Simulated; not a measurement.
An input for (CaO)15/(YN)5 rock salt (001) superlattice on CaO:

Input:
```yaml
crystal:
  lattice:
    - [3.416194691, 0.0, 0.0]
    - [0.0, 3.416194691, 0.0]
    - [0.0, 0.0, 48.60932295]
  atoms:
    - { symbol: Ca, position: [0.0, 0.0, 0.0] }
    - { symbol: O, position: [0.5, 0.5, 0.0] }
    - { symbol: Ca, position: [0.5, 0.5, 0.0496945] }
    - { symbol: O, position: [0.0, 0.0, 0.0496945] }
    - { symbol: Ca, position: [0.0, 0.0, 0.0993891] }
    - { symbol: O, position: [0.5, 0.5, 0.0993891] }
    - { symbol: Ca, position: [0.5, 0.5, 0.1490836] }
    - { symbol: O, position: [0.0, 0.0, 0.1490836] }
    - { symbol: Ca, position: [0.0, 0.0, 0.1987782] }
    - { symbol: O, position: [0.5, 0.5, 0.1987782] }
    - { symbol: Ca, position: [0.5, 0.5, 0.2484727] }
    - { symbol: O, position: [0.0, 0.0, 0.2484727] }
    - { symbol: Ca, position: [0.0, 0.0, 0.2981673] }
    - { symbol: O, position: [0.5, 0.5, 0.2981673] }
    - { symbol: Ca, position: [0.5, 0.5, 0.3478618] }
    - { symbol: O, position: [0.0, 0.0, 0.3478618] }
    - { symbol: Ca, position: [0.0, 0.0, 0.3975563] }
    - { symbol: O, position: [0.5, 0.5, 0.3975563] }
    - { symbol: Ca, position: [0.5, 0.5, 0.4472509] }
    - { symbol: O, position: [0.0, 0.0, 0.4472509] }
    - { symbol: Ca, position: [0.0, 0.0, 0.4969454] }
    - { symbol: O, position: [0.5, 0.5, 0.4969454] }
    - { symbol: Ca, position: [0.5, 0.5, 0.54664] }
    - { symbol: O, position: [0.0, 0.0, 0.54664] }
    - { symbol: Ca, position: [0.0, 0.0, 0.5963345] }
    - { symbol: O, position: [0.5, 0.5, 0.5963345] }
    - { symbol: Ca, position: [0.5, 0.5, 0.6460291] }
    - { symbol: O, position: [0.0, 0.0, 0.6460291] }
    - { symbol: Ca, position: [0.0, 0.0, 0.6957236] }
    - { symbol: O, position: [0.5, 0.5, 0.6957236] }
    - { symbol: Y, position: [0.5, 0.5, 0.7460291] }
    - { symbol: N, position: [0.0, 0.0, 0.7460291] }
    - { symbol: Y, position: [0.0, 0.0, 0.7969454] }
    - { symbol: N, position: [0.5, 0.5, 0.7969454] }
    - { symbol: Y, position: [0.5, 0.5, 0.8478618] }
    - { symbol: N, position: [0.0, 0.0, 0.8478618] }
    - { symbol: Y, position: [0.0, 0.0, 0.8987782] }
    - { symbol: N, position: [0.5, 0.5, 0.8987782] }
    - { symbol: Y, position: [0.5, 0.5, 0.9496945] }
    - { symbol: N, position: [0.0, 0.0, 0.9496945] }
basis:
  ecutwfc: 420
  ecutrho_ratio: 4
  xc_grid: 2
kpoints:
  mp_grid: { grid: [9, 9, 1] }
hamiltonian:
  xc: pbe
  dispersion: none
  pseudopotentials: { kind: paw }
scf:
  n_extra_bands: 22
  occupations: { method: fermi_dirac, width: 0.01 }
output:
  forces: true
  stress: true
  eigenstates:
    kpoints:
      - [0, 0, 0]
      - [0, 0, 0.5]
      - [0.5, 0.5, 0]
      - [0.5, 0, 0]
      - [0, 0.5, 0]
    e_range: [-4.0, 6.0]
    localisation: true
relax:
  f_tol: 0.02
  max_steps: 60
  cell: { fix: [a, b, angles], stress_tol: 0.08 }
```

Computed with PBE (plane waves to 420 eV, PAW). Scalar-relativistic, without spin–orbit coupling. Its k-point mesh 9×9×1, Fermi–Dirac width 0.01 eV.

Task: Write the closing report of this run, without the band table and long remarks, to eight decimals at most.

Result: 
```
SCF converged after 6 iterations
Free energy (F): -56995.999033 eV
Harris-Foulkes:  -56995.999033 eV  (|F-HF|=1.82e-10)
Internal energy: -56995.999033 eV  (E = F + TS)
E sigma→0 (E₀):  -56995.999033 eV
Fermi energy:    10.352037 eV
--- Per-component energies (eV) ---
  E_band       = -1793.039818
  E_kinetic    = 9025.842563
  E_local      = -16629.725622  (includes V_loc(G=0)·N_el)
  E_nonlocal   = 2145.764904
  E_hartree    = 5470.321135
  E_xc         = -4377.082105
  E_vxc        = -5416.532688  (∫ρ·V_xc dr)
  E_paw        = -30004.705866  (= ΣΔE_a)
  E_vpaw       = -1859.067308  (= ΣTr[D̂ρ^β])
  E_aug_tail   = 0.036404  (compensation charges beyond the density's cutoff)
  E_ewald      = -22626.450446
  E_smearing   = 0.000000  (= −TS)
  E_closure    = 0.000000  (closes the sum)
  Σ components = -56995.999033   (vs F -56995.999033, Δ=0.00e0)
--- Forces (eV/Å), atoms counted from 1 ---
  atom   1  Ca     0.00000000     0.00000000    -0.00200543
  atom   2  O      0.00000000     0.00000000    -0.00018605
  atom   3  Ca     0.00000000     0.00000000     0.00070606
  atom   4  O      0.00000000     0.00000000     0.00041719
  atom   5  Ca     0.00000000     0.00000000     0.00031074
  atom   6  O      0.00000000     0.00000000     0.00013257
  atom   7  Ca     0.00000000     0.00000000     0.00010873
  atom   8  O      0.00000000     0.00000000     0.00002127
  atom   9  Ca     0.00000000     0.00000000     0.00010631
  atom  10  O      0.00000000     0.00000000     0.00001112
  atom  11  Ca     0.00000000     0.00000000     0.00007927
  atom  12  O      0.00000000     0.00000000     0.00000837
  atom  13  Ca     0.00000000     0.00000000     0.00003775
  atom  14  O      0.00000000     0.00000000    -0.00000104
  atom  15  Ca     0.00000000    0.00000000     0.00000000
  atom  16  O      0.00000000     0.00000000     0.00000000
  atom  17  Ca     0.00000000     0.00000000    -0.00003775
  atom  18  O     0.00000000     0.00000000     0.00000104
  atom  19  Ca     0.00000000     0.00000000    -0.00007927
  atom  20  O      0.00000000     0.00000000    -0.00000837
  atom  21  Ca     0.00000000     0.00000000    -0.00010631
  atom  22  O     0.00000000     0.00000000    -0.00001112
  atom  23  Ca    0.00000000     0.00000000    -0.00010873
  atom  24  O      0.00000000     0.00000000    -0.00002127
  atom  25  Ca     0.00000000     0.00000000    -0.00031074
  atom  26  O      0.00000000     0.00000000    -0.00013257
  atom  27  Ca     0.00000000     0.00000000    -0.00070606
  atom  28  O      0.00000000     0.00000000    -0.00041719
  atom  29  Ca     0.00000000     0.00000000     0.00200543
  atom  30  O      0.00000000     0.00000000     0.00018605
  atom  31  Y      0.00000000     0.00000000    -0.00135162
  atom  32  N     0.00000000     0.00000000     0.00017221
  atom  33  Y      0.00000000     0.00000000     0.00009329
  atom  34  N      0.00000000     0.00000000    -0.00033136
  atom  35  Y      0.00000000     0.00000000     0.00000000
  atom  36  N     0.00000000    0.00000000     0.00000000
  atom  37  Y      0.00000000     0.00000000    -0.00009329
  atom  38  N      0.00000000     0.00000000     0.00033136
  atom  39  Y      0.00000000     0.00000000     0.00135162
  atom  40  N      0.00000000     0.00000000    -0.00017221
  max |Σ_I F_I| component: 1.08e-19 eV/Å
--- Stress (GPa, compression-positive) ---
        1.437909       0.000000       0.000000
        0.000000       1.437909       0.000000
        0.000000       0.000000       0.001004
  P = ⅓ Tr σ = 0.9589 GPa (9.589 kbar)
--- Relaxed structure (5 steps of the walk, 5 accepted, 1 SCFs on fresh bases) ---
  F+E_penalty+E_count = -56995.99903254 eV   max|allowed force component| = 2.005e-3 eV/Å   (the final SCF, on the basis selected at the relaxed cell)
  cell:  # Å, volume = 567.4606 Å³
    - [3.41619469, 0.0, 0.0]
    - [0.0, 3.41619469, 0.0]
    - [0.0, 0.0, 48.62398117]
  atoms:
    - { symbol: Ca, position: [0.0, 0.0, 8.31479929e-5] }
    - { symbol: O, position: [0.5, 0.5, -0.00030256] }
    - { symbol: Ca, position: [0.5, 0.5, 0.04981472] }
    - { symbol: O, position: [0.0, 0.0, 0.04991819] }
    - { symbol: Ca, position: [0.0, 0.0, 0.09949492] }
    - { symbol: O, position: [0.5, 0.5, 0.09946670] }
    - { symbol: Ca, position: [0.5, 0.5, 0.14916375] }
    - { symbol: O, position: [0.0, 0.0, 0.14917081] }
    - { symbol: Ca, position: [0.0, 0.0, 0.19883889] }
    - { symbol: O, position: [0.5, 0.5, 0.19883725] }
    - { symbol: Ca, position: [0.5, 0.5, 0.24851268] }
    - { symbol: O, position: [0.0, 0.0, 0.24851314] }
    - { symbol: Ca, position: [0.0, 0.0, 0.29818721] }
    - { symbol: O, position: [0.5, 0.5, 0.29818715] }
    - { symbol: Ca, position: [0.5, 0.5, 0.34786180] }
    - { symbol: O, position: [0.0, 0.0, 0.34786180] }
    - { symbol: Ca, position: [0.0, 0.0, 0.39753639] }
    - { symbol: O, position: [0.5, 0.5, 0.39753645] }
    - { symbol: Ca, position: [0.5, 0.5, 0.44721092] }
    - { symbol: O, position: [0.0, 0.0, 0.44721046] }
    - { symbol: Ca, position: [0.0, 0.0, 0.49688471] }
    - { symbol: O, position: [0.5, 0.5, 0.49688635] }
    - { symbol: Ca, position: [0.5, 0.5, 0.54655985] }
    - { symbol: O, position: [0.0, 0.0, 0.54655279] }
    - { symbol: Ca, position: [0.0, 0.0, 0.59622868] }
    - { symbol: O, position: [0.5, 0.5, 0.59625690] }
    - { symbol: Ca, position: [0.5, 0.5, 0.64590888] }
    - { symbol: O, position: [0.0, 0.0, 0.64580541] }
    - { symbol: Ca, position: [0.0, 0.0, 0.69564045] }
    - { symbol: O, position: [0.5, 0.5, 0.69602616] }
    - { symbol: Y, position: [0.5, 0.5, 0.74636272] }
    - { symbol: N, position: [0.0, 0.0, 0.74674243] }
    - { symbol: Y, position: [0.0, 0.0, 0.79698212] }
    - { symbol: N, position: [0.5, 0.5, 0.79684983] }
    - { symbol: Y, position: [0.5, 0.5, 0.84786180] }
    - { symbol: N, position: [0.0, 0.0, 0.84786180] }
    - { symbol: Y, position: [0.0, 0.0, 0.89874148] }
    - { symbol: N, position: [0.5, 0.5, 0.89887377] }
    - { symbol: Y, position: [0.5, 0.5, 0.94936088] }
    - { symbol: N, position: [0.0, 0.0, 0.94898117] }
```

Cost: around 7 core-minutes (rough).
